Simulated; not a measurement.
**Ga2O3 (model structure, started from the stibnite type, Pnma, No. 62, 20 atoms in the cell): band gap by level of theory**

No measured value is used here.

```tsv
level (code)	value (eV)	cell (Å³/atom)
LDA	2.65 (indirect)	10.97
PBEsol+SOC	1.44 (indirect)	11.73
r²SCAN+SOC	2.01 (indirect)	11.73
r²SCAN+rVV10	3.16 (indirect)	11.03
HSE06	3.05 (indirect)	11.73
```

Computed values are for a static lattice. Levels without +SOC have no spin–orbit coupling; where heavier elements are present it shifts gaps, mostly down, and can invert bands.  PBEsol+SOC, r²SCAN+SOC: the gap is read on the k mesh or supercell of the run alone and can be too large. Values are at the PBE-D3(BJ) cell; LDA at the level's own relaxed cell; r²SCAN+rVV10 at the level's own equilibrium cell. These two cells differ from the PBE-D3(BJ) one in shape and atomic positions, not just in volume: a = 9.82 Å and c = 7.85 Å in LDA, 9.70 and 8.00 Å in r²SCAN+rVV10, but 10.56 and 7.47 Å in PBE-D3(BJ). Gaps at different cells therefore differ by structure as well as by level, and only the three rows at 11.73 Å³/atom compare levels at one geometry. Cutoffs and k meshes differ between the levels. The program's density-functional and Hartree–Fock values are scalar-relativistic unless marked +SOC, with PAW data made under PBE.

A model structure was made by putting elements into a prototype or built by hand; it is no filed structure, need not be a known phase, and can be a saddle point held by its symmetry.

The program is a quantum-chemistry and plane-wave code.
